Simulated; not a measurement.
Consider the surface energy of the Co(0001) slab, the mean of its two faces. Reaction: 9 Co (hcp) → cell A.

A: a slab of Co (hcp, P6₃/mmc) cut along (0001), 9 atoms, hexagonal cell of 2.49 Å (5.4 Å²), symmetry P-6m2 within 0.02 Å, 16.1 Å thick under 16 Å of vacuum, in-plane vectors held at the crystal's; planes from bottom to top: Co × 9; all atoms within 0.5 Å of the crystal's sites, in a cell too small to show a reconstruction; spin state with PBE: parallel moments, net moment 14.7 μB a cell.

Method: PAW, neutral cells at 0 K with nuclei at rest, on structures from PBE. The program runs with its PAW set soft_1. Other levels take these structures. The lattices are those relaxed with PBE, so at other levels the solids can be strained, which adds to the spread. A dispersion term (D3(BJ), or D4 for r2SCAN) was computed beside these levels and is taken off wherever the name lacks it. Space groups of crystals are read within 0.01 Å. Spin states are those reached from the starting moments, not proven ground states.

Measured surface energy, not of this face alone: 2.52 J/m² (averaged over many facets (from liquid surface tension); as tabulated in arXiv:1904.00263). It is no value for one ideal face, so it sets the scale and ranks no level.

What do the levels (PBE, PBEsol, RPBE) give beside the measured value?


| Method | computed (J/m²) | computed less measured |
|---|---|---|
| PBE | 2.14 | -0.38 |
| PBEsol | 2.52 | 0.00 |
| RPBE | 1.89 | -0.63 |

The levels shown span 0.63 J/m², from RPBE (1.89) to PBEsol (2.52).
